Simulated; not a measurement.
A structure of Sc-slab on WSe2 (a run towards one local minimum of the spacing) (WSe2 trigonal-prismatic (1H); facing Sc atop Se, held by symmetry; layers strained to one cell) off equilibrium:

```yaml
crystal:
  lattice:
    - [3.28548, 0.00000, 0.00000]
    - [-1.64274, 2.84531, 0.00000]
    - [0.00000, 0.00000, 31.91000]
  atoms:
    - { symbol: Se, position: [0.66667, 0.33333, 0.28204] }
    - { symbol: W, position: [0.33333, 0.66667, 0.33469] }
    - { symbol: Se, position: [0.66667, 0.33333, 0.38734] }
    - { symbol: Sc, position: [0.66667, 0.33333, 0.47822] }
    - { symbol: Sc, position: [0.00000, 0.00000, 0.55813] }
    - { symbol: Sc, position: [0.66667, 0.33333, 0.63804] }
    - { symbol: Sc, position: [0.00000, 0.00000, 0.71796] }
```

Computed with PBE+D3(BJ) (plane waves to 420 eV, PAW). No spin–orbit coupling. Its k-point mesh 15×15×1, Fermi–Dirac width 0.05 eV. A dipole correction is on.

Question: What forces act on the atoms (eV/Å, in the order given)?

Answer: 
```json
[
 {"atom": "Se1", "Fx": "0.000", "Fy": "0.000", "Fz": "-0.105"},
 {"atom": "W2", "Fx": "0.000", "Fy": "0.000", "Fz": "-0.249"},
 {"atom": "Se3", "Fx": "0.000", "Fy": "0.000", "Fz": "0.620"},
 {"atom": "Sc4", "Fx": "0.000", "Fy": "0.000", "Fz": "-0.134"},
 {"atom": "Sc5", "Fx": "0.000", "Fy": "0.000", "Fz": "-0.134"},
 {"atom": "Sc6", "Fx": "0.000", "Fy": "0.000", "Fz": "0.137"},
 {"atom": "Sc7", "Fx": "0.000", "Fy": "0.000", "Fz": "-0.135"}
]
```
